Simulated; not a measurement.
**SrTe: strain along the normal**

SrTe (rock salt, Fm-3m, 37.917 Å³/atom at rest) under an equal strain ε in the (001) plane with the normal axis free, as in a coherent film. PBE in a plane-wave DFT program (PAW, default set), 420 eV, 9×9×9 Γ-centred mesh, Fermi-Dirac smearing 0.05 eV; ions are relaxed within the symmetry of each cell.

Here s stands for strain and y for normal strain.

| strain (%) | normal strain (%) |
|---|---|
| -3.00 | ? |
| -1.50 | 0.44 |
| -1.00 | 0.29 |
| -0.50 | 0.14 |
| 0.00 | 0.00 |
| 0.50 | -0.16 |
| 1.00 | -0.30 |
| 1.50 | -0.45 |

Fit y against s with a straight line, and predict the withheld value at s = -3.00.

Means: s 0, y -0.006. About the means, the sum of products is -2.0750 and the sum of squares of s is 7.0000; the slope is their ratio. Least squares gives y = -0.006 - 0.2964·s. Residuals (row less fit): 0.001, 0.000, -0.002, 0.006, -0.006, 0.002, 0.001; standard error 0.004 (degrees of freedom: 5). The slope, -0.30 ± 0.00, is the elastic response of the normal axis, −2C12/C11 for this plane. At the withheld row, y = -0.006 - 0.2964 × (-3.0) = 0.883%. The calculation gives 0.89%, 0.007% above the prediction (0.5 % of the range of y in the table). The row lies outside the fitted rows, so this is an extrapolation. The residuals, and the miss at the withheld row, are about as small as the last digit of the table, so they show no clear curvature.

Rows are the converged runs of the series near zero and its far end; series whose fitted rows scatter by over a few per cent of the range, as at a crossing or softening among them, aren't shown in this form. Most that stay on the fit to the last digits aren't either.
